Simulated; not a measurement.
```
CELL_PARAMETERS angstrom
     -2.90658     5.02944    -0.00087
     -2.90658    -5.02944    -0.00087
      2.90831     0.00000     5.69636
ATOMIC_POSITIONS crystal
  W  0.99938 0.50020 0.00233
  W  0.24817 0.74976 0.49913
  W  0.50034 0.49831 0.00096
  W  0.75169 0.74966 0.49904
  W  0.00164 0.00115 0.00174
  W  0.24885 0.24836 0.49826
  W  0.50024 0.00183 0.00087
  W  0.74980 0.25062 0.49767
  C  0.95795 0.29205 0.25000
  N  0.20845 0.54262 0.75085
  C  0.45829 0.29085 0.24990
  N  0.70866 0.54134 0.75000
  C  0.95915 0.79171 0.25010
  C  0.20886 0.04114 0.75000
  N  0.45780 0.79220 0.25000
  N  0.70738 0.04155 0.74915
```

The mixing enthalpy is taken against the end members in the WC type type (which need not be the stable form of WC and WN), relaxed in the same cell and mesh.

These are PBE (plane waves to 420 eV, PAW) values and carry that method's errors. No spin–orbit coupling; with elements this heavy it can move edges by tenths of an eV. Its k-point mesh 7×7×6, Fermi–Dirac width 0.05 eV.

Q: Give the composition and order of this alloy cell, and its volume, bond lengths and mixing enthalpy.

A: A 16-atom cell of W(C,N) started in the WC type structure, site fractions C 0.500, N 0.500, short-range order 0.00 in the first shell of the mixed sites (0 is random, a negative value favours unlike neighbours), space group C2 at the end.
```
Quantity                                                                                               Result
----------------------------------------------------------  -------------------------------------------------
volume per atom                                                                                      10.41 Å³
C–W bonds                                                        2.194 Å on average, from 2.185 to 2.207 (24)
N–W bonds                                                        2.206 Å on average, from 2.196 to 2.214 (24)
mixing enthalpy per site of the mixed sublattice                                                     -171 meV
departure of the mean lattice parameter from Vegard's line  under 0.15 %, inside the noise of the relaxations
```
